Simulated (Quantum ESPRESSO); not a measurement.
Output of a Quantum ESPRESSO run (abridged):

```
     G-vector sticks info
     --------------------
     sticks:   dense  smooth     PW     G-vecs:    dense   smooth      PW
     Sum        1779     893    317                40733    14451    3073

     bravais-lattice index     =            7
     lattice parameter (alat)  =       6.2645  a.u.
     unit-cell volume          =     421.4960 (a.u.)^3
     number of atoms/cell      =            4
     number of atomic types    =            2
     number of electrons       =        36.00
     number of Kohn-Sham states=           22
     kinetic-energy cutoff     =      40.0000  Ry
     charge density cutoff     =     320.0000  Ry
     scf convergence threshold =      1.0E-10
     mixing beta               =       0.3000
     number of iterations used =            8  plain     mixing
     Exchange-correlation=  SLA  PZ   NOGX NOGC
                           (   1   1   0   0   0   0   0)

     crystal axes: (cart. coord. in units of alat)
               a(1) = (   0.500000  -0.500000   1.714494 )
               a(2) = (   0.500000   0.500000   1.714494 )
               a(3) = (  -0.500000  -0.500000   1.714494 )

     reciprocal axes: (cart. coord. in units 2 pi/alat)
               b(1) = (  1.000000 -1.000000  0.000000 )
               b(2) = (  0.000000  1.000000  0.291631 )
               b(3) = ( -1.000000  0.000000  0.291631 )

     ./ta_lda_v1.uspp.F.UPF
     Pseudo is Ultrasoft + core correction, Zval = 13.0
     Using radial grid of  921 points,  7 beta functions with:
     Q(r) pseudized with  6 coefficients,  rinner =    1.300   1.300   1.300
                                                       1.300   1.300   1.300
                                                       1.300

     ./p_lda_v1.5.uspp.F.UPF
     Pseudo is Ultrasoft + core correction, Zval =  5.0
     Using radial grid of  903 points,  6 beta functions with:
     Q(r) pseudized with  8 coefficients,  rinner =    1.300   1.300   1.300
                                                       1.300   1.300

     atomic species   valence    mass     pseudopotential
     Ta               13.00   180.94790     Ta( 1.00)
     P                 5.00    30.97380     P ( 1.00)

      8 Sym. Ops. (no inversion) found ( 4 have fractional translation)

   Cartesian axes

     site n.     atom                  positions (alat units)
         1        Ta     tau(   1) = (  -0.5000000   0.0000000   0.8558069  )
         2        Ta     tau(   2) = (   0.0000000   0.0000000   3.4275483  )
         3        P      tau(   3) = (   0.0000000   0.5000000   0.5706523  )
         4        P      tau(   4) = (   0.0000000   0.0000000   1.4278994  )

     number of k points=    30  Fermi-Dirac smearing, width (Ry)=  0.0073
                       cart. coord. in units 2pi/alat
        k(    1) = (   0.0000000   0.0000000   0.0000000), wk =   0.0092593
        k(    2) = (  -0.1666667   0.0000000   0.0486052), wk =   0.0740741
        k(    3) = (  -0.3333333   0.0000000   0.0972104), wk =   0.0740741
   [... 27 lines left out ...]

     Dense  grid:    40733 G-vectors     FFT dimensions: (  72,  72,  72)

     Smooth grid:    14451 G-vectors     FFT dimensions: (  48,  48,  48)

     Initial potential from superposition of free atoms

     starting charge      35.9979, renormalised to      36.0000

     negative rho (up, down):  1.856E-01 0.000E+00

     Self-consistent Calculation

     iteration #  1     ecut=    40.00 Ry     beta= 0.30
     Davidson diagonalization with overlap
     ethr =  1.00E-02,  avg # of iterations =  2.2

     Threshold (ethr) on eigenvalues was too large:
     Diagonalizing with lowered threshold

     Davidson diagonalization with overlap
     ethr =  3.00E-04,  avg # of iterations =  3.1

     negative rho (up, down):  1.879E-01 0.000E+00

     total energy              =    -315.25432778 Ry
     estimated scf accuracy    <       0.11927265 Ry

     iteration #  2     ecut=    40.00 Ry     beta= 0.30
     Davidson diagonalization with overlap
     ethr =  3.31E-04,  avg # of iterations =  2.0

     negative rho (up, down):  1.906E-01 0.000E+00

     total energy              =    -315.26115228 Ry
     estimated scf accuracy    <       0.01863631 Ry

     iteration #  3     ecut=    40.00 Ry     beta= 0.30
     Davidson diagonalization with overlap
     ethr =  5.18E-05,  avg # of iterations =  3.2

     negative rho (up, down):  1.936E-01 0.000E+00

     total energy              =    -315.26287109 Ry
     estimated scf accuracy    <       0.00434135 Ry

   [... 8 blocks of this kind left out ...]

     iteration # 12     ecut=    40.00 Ry     beta= 0.30
     Davidson diagonalization with overlap
     ethr =  3.51E-12,  avg # of iterations =  3.8

     negative rho (up, down):  1.945E-01 0.000E+00

     total energy              =    -315.26337247 Ry
     estimated scf accuracy    <          1.9E-10 Ry

     iteration # 13     ecut=    40.00 Ry     beta= 0.30
     Davidson diagonalization with overlap
     ethr =  5.23E-13,  avg # of iterations =  3.4

     negative rho (up, down):  1.945E-01 0.000E+00

     End of self-consistent calculation

          k = 0.0000 0.0000 0.0000 (  1817 PWs)   bands (ev):

   -52.1628 -52.1463 -18.8384 -18.6843 -18.6843 -18.5356 -18.5356 -18.4961
     2.1588   4.9886   8.8086  12.4492  13.3300  13.3310  13.3310  13.8342
    14.2415  14.2415  16.8803  17.8307  18.4256  19.2199

          k =-0.1667 0.0000 0.0486 (  1813 PWs)   bands (ev):

   -52.1601 -52.1452 -18.8206 -18.7416 -18.6795 -18.5942 -18.5294 -18.5013
     2.6073   5.0722   9.0732  11.8455  12.2913  13.0746  13.5902  13.8131
    14.0642  14.7032  16.4538  17.2163  17.8959  18.5422

   [... 28 blocks of this kind left out ...]

     the Fermi energy is    15.7918 ev

!    total energy              =    -315.26337247 Ry
     estimated scf accuracy    <          1.2E-11 Ry
     smearing contrib. (-TS)   =      -0.00197832 Ry
     internal energy E=F+TS    =    -315.26139414 Ry

     The total energy is F=E-TS. E is the sum of the following terms:
     one-electron contribution =     -38.29575715 Ry
     hartree contribution      =      36.91052711 Ry
     xc contribution           =     -96.31637956 Ry
     ewald contribution        =    -217.55978455 Ry

     convergence has been achieved in  13 iterations

     negative rho (up, down):  1.945E-01 0.000E+00

     Forces acting on atoms (cartesian axes, Ry/au):

     atom    1 type  1   force =     0.00000000    0.00000000   -0.00045816
     atom    2 type  1   force =     0.00000000    0.00000000   -0.00045816
     atom    3 type  2   force =     0.00000000    0.00000000    0.00045816
     atom    4 type  2   force =     0.00000000   -0.00000000    0.00045816

     Total force =     0.000916     Total SCF correction =     0.000000

     negative rho (up, down):  1.945E-01 0.000E+00
          total   stress  (Ry/bohr**3)                   (kbar)     P=      -68.92
  -0.00046807   0.00000000   0.00000000          -68.85        0.00        0.00
   0.00000000  -0.00046807   0.00000000            0.00      -68.85        0.00
   0.00000000   0.00000000  -0.00046932            0.00        0.00      -69.04

   JOB DONE.
```

Question: Write an input that gives this output.

Answer: Other spellings and defaults could give the same log, and not every line can be read from it. The input that was run (DFT, LDA (PZ), plane waves, GBRV 1.5 ultrasoft (LDA) pseudopotentials):

```fortran
&control
   calculation = 'scf'
   outdir = './work'
   pseudo_dir = './'
   tprnfor = .true.
   tstress = .true.
/
&system
   ibrav = 7
   celldm(1) = 6.2644912360
   celldm(3) = 3.428988490588
   nat = 4
   ntyp = 2
   ecutwfc = 40
   ecutrho = 320
   occupations = 'smearing'
   smearing = 'fd'
   degauss = 0.0073499
/
&electrons
   conv_thr = 1.0d-10
   mixing_beta = 0.3
/
ATOMIC_SPECIES
Ta   180.9479  ta_lda_v1.uspp.F.UPF
P     30.9738  p_lda_v1.5.uspp.F.UPF
ATOMIC_POSITIONS alat
Ta   -0.5000000000    0.0000000000    0.8558069475
Ta    0.0000000000    0.0000000000    3.4275483154
P     0.0000000000    0.5000000000    0.5706522646
P     0.0000000000    0.0000000000    1.4278993873
K_POINTS automatic
6 6 6  0 0 0
```

The starting cell comes from a database of computed structures (which also holds hypothetical and non-ambient phases and stackings), without a prior relaxation at this level. Its lattice was rescaled by up to half a per cent. Spin polarisation is off. With a pressure of about -7 GPa the cell is away from its equilibrium volume at this level.
